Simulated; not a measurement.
wurtzite MgTe, (10-10) cell, strained to CdTe (MgTe held in this type, which need not be the stable form; held in plane at the lattice of CdTe): strain +1.44 and +2.21 % in plane, -1.71 % along the normal after relaxing.

```
CELL_PARAMETERS angstrom
      4.67520     0.00000     0.00000
      0.00000     7.66540     0.00000
      0.00000     0.00000     7.84558
ATOMIC_POSITIONS crystal
  Mg 0.00000 0.00183 0.99958
  Te 0.00000 0.37417 0.00470
  Mg 0.50000 0.50183 0.16709
  Te 0.50000 0.87417 0.16196
  Mg 0.50000 0.00183 0.49958
  Te 0.50000 0.37417 0.50470
  Mg 0.00000 0.50183 0.66709
  Te 0.00000 0.87417 0.66196
```

Values marked by level come from PBE (plane waves to 420 eV, PAW); HSE06 (plane waves to 420 eV, PAW). Geometries and values that name no level are of the first. Spin–orbit coupling is left out; with elements this heavy it can move edges by tenths of an eV. Its k-point mesh 7×4×4, Fermi–Dirac width 0.01 eV. HSE06 ran on meshes of its own (4×3×3); its edges and gaps are taken over the mesh and over extra points off it, mostly where PBE has its edges.

All levels ran on one geometry.

```csv
level,mesh,gap (eV),valence edge over the mean potential (eV),conduction edge (eV)
PBE,7×4×4,2.17,-0.40,1.77
HSE06,4×3×3,?,?,?
```

Q: Complete the blanks.

A: 
- HSE06, gap (eV): 3.00
- HSE06, valence edge over the mean potential (eV): -0.93
- HSE06, conduction edge (eV): 2.07
